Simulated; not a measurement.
A structure of GaN-ML on MoSe2 (MoSe2 trigonal-prismatic (1H); GaN-ML a predicted or substrate-bound sheet, here free; layers strained to one cell) off equilibrium:

```
CELL_PARAMETERS angstrom
      3.28228     0.00000     0.00000
     -1.64114     2.84254     0.00000
      0.00000     0.00000    24.69000
ATOMIC_POSITIONS crystal
  Se 0.66667 0.33333 0.36452
  Mo 0.33333 0.66667 0.43216
  Se 0.66667 0.33333 0.49980
  Ga 0.33333 0.66667 0.63548
  N  0.00000 0.00000 0.63548
```

Method: PBE+D3(BJ) (plane waves to 420 eV, PAW). Scalar-relativistic, without spin–orbit coupling; the runs are not spin-polarised. Its k-point mesh 12×12×1, Fermi–Dirac width 0.01 eV. A dipole correction is on.

Q: What forces act on the atoms (eV/Å, in the order given)?

A: 
```json
[
 {"atom": "Se1", "Fx": "0.000", "Fy": "0.000", "Fz": "-0.082"},
 {"atom": "Mo2", "Fx": "0.000", "Fy": "0.000", "Fz": "0.043"},
 {"atom": "Se3", "Fx": "0.000", "Fy": "0.000", "Fz": "0.106"},
 {"atom": "Ga4", "Fx": "0.000", "Fy": "0.000", "Fz": "-0.093"},
 {"atom": "N5", "Fx": "0.000", "Fy": "0.000", "Fz": "0.025"}
]
```
